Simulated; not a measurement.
# BaZrO3 under a change: uniaxial strain ε_zz = −2.40 %

Start from BaZrO₃ in the cubic perovskite structure (space group Pm-3m, No. 221; a = 4.181 Å). Axes: x, y, z lie along the cube axes.

One thing is altered: the cell is compressed by 2.40 % along z with no lateral relaxation, atoms relaxed at fixed cell.

All numbers come from PBEsol (plane waves to 420 eV, PAW, no SOC). Settings: 8×8×8 k-points, 0.05 eV Fermi–Dirac smearing.

```tsv
quantity	base	changed	shift
volume per atom	14.61 Å³	14.26 Å³	-0.35 Å³
shortest interatomic distance	2.090 Å	2.040 Å	-0.050 Å
energy relative to the base (free energy F)	0 meV/atom	+9.2 meV/atom	+9.2 meV/atom
band gap (an upper bound: an edge found on the path is not a true extremum; the base alone)	3.17 eV	3.13 eV	-0.04 eV
stress (xx, yy, zz, yz, xz, xy; compression positive)	–	(2.10, 2.10, 8.83, 0.00, 0.00, 0.00) GPa	–
```

Semilocal Kohn–Sham gaps tend to fall short of experiment. Stability against distortions was not tested.

The program is a code for electronic structure.
